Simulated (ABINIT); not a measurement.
# A self-consistent single point of Cs₂SnI₆ (Fm-3m, 9 atoms in the cell) with ABINIT

Level of theory: PBE, norm-conserving pseudopotentials (PseudoDojo nc-sr-05 PBE standard) (plane waves; ABINIT 10.0.3).

Input as run:

```
# Cs2SnI6, PseudoDojo nc-sr-05 PBE standard
pp_dirpath "./"
pseudos "Cs.upf, Sn.upf, I.upf"
acell 3*1.0
rprim
        -0.0000000000   11.3971347891   11.3971347891
        11.3971347891    0.0000000000   11.3971347891
        11.3971347891   11.3971347891    0.0000000000
natom 9
ntypat 3
znucl 55 50 53
typat 1 1 2 3 3 3 3 3 3
xcart
         3.0155520000    3.0155520000    3.0155520000
         9.0466560000    9.0466560000    9.0466560000
         0.0000000000    0.0000000000    0.0000000000
         9.1075701504    6.0311040000    6.0311040000
         2.9546378496    6.0311040000    6.0311040000
         6.0311040000    9.1075701504    6.0311040000
         6.0311040000    2.9546378496    6.0311040000
         6.0311040000    6.0311040000    9.1075701504
         6.0311040000    6.0311040000    2.9546378496
      Angstrom
ecut 72 Ry
ixc 11
occopt 7
tsmear 0.02 eV
nband 47
kptopt 1
ngkpt 4 4 4
nshiftk 1
shiftk 0 0 0
nstep 100
tolvrs 1.0e-12
prtwf 0
prtden 0
prtvol 1
```

Output (repeated stretches shortened):

```
 Symmetries : space group Fm -3 m (#225); Bravais cF (face-center cubic)

 -outvars: echo values of preprocessed input variables --------
            acell      1.0000000000E+00  1.0000000000E+00  1.0000000000E+00 Bohr
             ecut      3.60000000E+01 Hartree
              ixc          11
         kptrlatt        4    0    0      0    4    0      0    0    4
          kptrlen      6.44719304E+01
            natom           9
            nband          47
            ngfft          90      90      90
             nkpt           8
            nstep         100
             nsym          48
           ntypat           3
           occopt           7
            rprim     -0.0000000000E+00  1.1397134789E+01  1.1397134789E+01
                       1.1397134789E+01  0.0000000000E+00  1.1397134789E+01
                       1.1397134789E+01  1.1397134789E+01  0.0000000000E+00
          spgroup         225
           tolvrs      1.00000000E-12
           tsmear      7.34986508E-04 Hartree
            typat      1  1  2  3  3  3  3  3  3
             xred      2.5000000000E-01  2.5000000000E-01  2.5000000000E-01
                       7.5000000000E-01  7.5000000000E-01  7.5000000000E-01
                       0.0000000000E+00  0.0000000000E+00  0.0000000000E+00
                       2.4494999888E-01  7.5505000112E-01  7.5505000112E-01
                       7.5505000112E-01  2.4494999888E-01  2.4494999888E-01
                       7.5505000112E-01  2.4494999888E-01  7.5505000112E-01
                       2.4494999888E-01  7.5505000112E-01  2.4494999888E-01
                       7.5505000112E-01  7.5505000112E-01  2.4494999888E-01
                       2.4494999888E-01  2.4494999888E-01  7.5505000112E-01
            znucl       55.00000   50.00000   53.00000

== DATASET  1 ==================================================================

 Exchange-correlation functional for the present dataset will be:
  GGA: Perdew-Burke-Ernzerhof functional - ixc=11
 Citation for XC functional:
  J.P.Perdew, K.Burke, M.Ernzerhof, PRL 77, 3865 (1996)

 Real(R)+Recip(G) space primitive vectors, cartesian coordinates (Bohr,Bohr^-1):
 R(1)=  0.0000000 11.3971348 11.3971348  G(1)= -0.0438707  0.0438707  0.0438707
 R(2)= 11.3971348  0.0000000 11.3971348  G(2)=  0.0438707 -0.0438707  0.0438707
 R(3)= 11.3971348 11.3971348  0.0000000  G(3)=  0.0438707  0.0438707 -0.0438707
 Unit cell volume ucvol=  2.9608544E+03 bohr^3
 Angles (23,13,12)=  6.00000000E+01  6.00000000E+01  6.00000000E+01 degrees

 getcut: wavevector=  0.0000  0.0000  0.0000  ngfft=  90  90  90
         ecut(hartree)=     36.000   => boxcut(ratio)=   2.06761

12 -101130 3 -1 2414                          pspcod,pspxc,lmax,lloc,mmax
     nproj     2     2     2     2

12 -101130 3 -1 1640                          pspcod,pspxc,lmax,lloc,mmax
     nproj     2     2     2     2

12 -101130 3 -1 1188                          pspcod,pspxc,lmax,lloc,mmax
     nproj     2     2     2     2

   1.58392592E+04                                ecore*ucvol(ha*bohr**3)

_setup2: Arith. and geom. avg. npw (full set) are   30548.047   30548.043

--- !BeginCycle
solver: {iscf: 7, nstep: 100, nline: 4, wfoptalg: 0, }
tolerances: {tolvrs: 1.00E-12, }
...

     iter   Etot(hartree)      deltaE(h)  residm     vres2
 ETOT  1  -200.72394003908    -2.007E+02 5.007E-01 1.447E+03
 ETOT  2  -203.44485350672    -2.721E+00 1.266E-02 6.761E+02
 ETOT  3  -203.51307672040    -6.822E-02 3.007E-03 1.436E+02
 ETOT  4  -203.52371696749    -1.064E-02 3.477E-03 1.193E+01
 ETOT  5  -203.52409052059    -3.736E-04 1.264E-03 1.549E+00
 ETOT  6  -203.52415457224    -6.405E-05 6.337E-04 5.274E-02
   [... 9 lines left out ...]
 ETOT 16  -203.52415664137     7.219E-12 1.059E-04 4.382E-10
 ETOT 17  -203.52415664139    -2.541E-11 8.908E-05 1.041E-11
 ETOT 18  -203.52415664135     4.096E-11 7.551E-05 2.693E-11
 ETOT 19  -203.52415664138    -3.078E-11 6.101E-05 1.497E-12
 ETOT 20  -203.52415664137     1.751E-11 5.647E-05 7.909E-13

 At SCF step   20       vres2   =  7.91E-13 < tolvrs=  1.00E-12 =>converged.

 Cartesian components of stress tensor (hartree/bohr^3)
  sigma(1 1)=  1.72172070E-05  sigma(3 2)=  0.00000000E+00
  sigma(2 2)=  1.72172070E-05  sigma(3 1)=  0.00000000E+00
  sigma(3 3)=  1.72172070E-05  sigma(2 1)=  0.00000000E+00

 ----iterations are completed or convergence reached----

 reduced coordinates (array xred) for    9 atoms
       0.250000000000      0.250000000000      0.250000000000
       0.750000000000      0.750000000000      0.750000000000
       0.000000000000      0.000000000000      0.000000000000
       0.244949998884      0.755050001116      0.755050001116
       0.755050001116      0.244949998884      0.244949998884
       0.755050001116      0.244949998884      0.755050001116
       0.244949998884      0.755050001116      0.244949998884
       0.755050001116      0.755050001116      0.244949998884
       0.244949998884      0.244949998884      0.755050001116
 cartesian forces (eV/Angstrom) at end:
    1     -0.00000000000000     0.00000000000000    -0.00000000000000
    2     -0.00000000000000    -0.00000000000000    -0.00000000000000
    3     -0.00000000000000    -0.00000000000000    -0.00000000000000
    4      0.24793550195479    -0.00000000000000    -0.00000000000000
    5     -0.24793550195479     0.00000000000000    -0.00000000000000
    6     -0.00000000000000     0.24793550195479     0.00000000000000
    7     -0.00000000000000    -0.24793550195479    -0.00000000000000
    8     -0.00000000000000    -0.00000000000000     0.24793550195479
    9     -0.00000000000000    -0.00000000000000    -0.24793550195479
 frms,max,avg= 1.1687792E-01 2.4793550E-01   0.000E+00  0.000E+00  0.000E+00 e/A
 length scales=  1.000000000000  1.000000000000  1.000000000000 bohr
              =  0.529177208590  0.529177208590  0.529177208590 angstroms
 Fermi (or HOMO) energy (hartree) =   0.01804   Average Vxc (hartree)=  -0.27687
 Eigenvalues (hartree) for nkpt=   8  k points:
 kpt#   1, nband= 47, wtk=  0.01563, kpt=  0.0000  0.0000  0.0000 (reduced coord)
  -0.76812   -0.76812   -0.76705   -0.76705   -0.76705   -0.73603   -0.73596   -0.41692
  -0.39484   -0.39484   -0.39484   -0.38541   -0.38541   -0.25234   -0.25234   -0.25234
  -0.25120   -0.25120   -0.25120   -0.22306   -0.08834   -0.08834   -0.08834   -0.04675
  -0.04675   -0.04675   -0.00853   -0.00853   -0.00853   -0.00484   -0.00484    0.00139
   0.00139    0.00139    0.01688    0.01688    0.01688    0.01890    0.15970    0.15970
   0.15970    0.16491    0.19158    0.19158    0.19273    0.21184    0.21184
      occupation numbers for kpt#   1
   2.00000    2.00000    2.00000    2.00000    2.00000    2.00000    2.00000    2.00000
   2.00000    2.00000    2.00000    2.00000    2.00000    2.00000    2.00000    2.00000
   2.00000    2.00000    2.00000    2.00000    2.00000    2.00000    2.00000    2.00000
   2.00000    2.00000    2.00000    2.00000    2.00000    2.00000    2.00000    2.00000
   2.00000    2.00000    1.97421    1.97421    1.97421    0.09728    0.00000    0.00000
   0.00000    0.00000    0.00000    0.00000    0.00000    0.00000    0.00000
 prteigrs : prtvol=0 or 1, do not print more k-points.

--- !EnergyTerms
comment             : Components of total free energy in Hartree
kinetic             :  7.63845723296007E+01
hartree             :  4.99796642703408E+01
xc                  : -5.96877162753409E+01
Ewald energy        : -1.20439597875301E+02
psp_core            :  5.34955695123054E+00
local_psp           : -1.33737230202040E+02
non_local_psp       : -2.13734020545987E+01
internal            : -2.03524152856109E+02
'-kT*entropy'       : -3.78525662327428E-06
total_energy        : -2.03524156641365E+02
total_energy_eV     : -5.53817395115096E+03
band_energy         : -1.97695925359511E+01
...

-Cartesian components of stress tensor (GPa)         [Pressure= -5.0655E-01 GPa]
- sigma(1 1)=  5.06547634E-01  sigma(3 2)=  0.00000000E+00
- sigma(2 2)=  5.06547634E-01  sigma(3 1)=  0.00000000E+00
- sigma(3 3)=  5.06547634E-01  sigma(2 1)=  0.00000000E+00

 Calculation completed.
```

The run converged in 20 iterations.

The starting cell comes from a database of computed structures (which also holds hypothetical and non-ambient phases and stackings), without a prior relaxation at this level. Its lattice was rescaled by a random factor within 2.5 % of one.

Cost on one core of a shared machine: roughly 20 min.
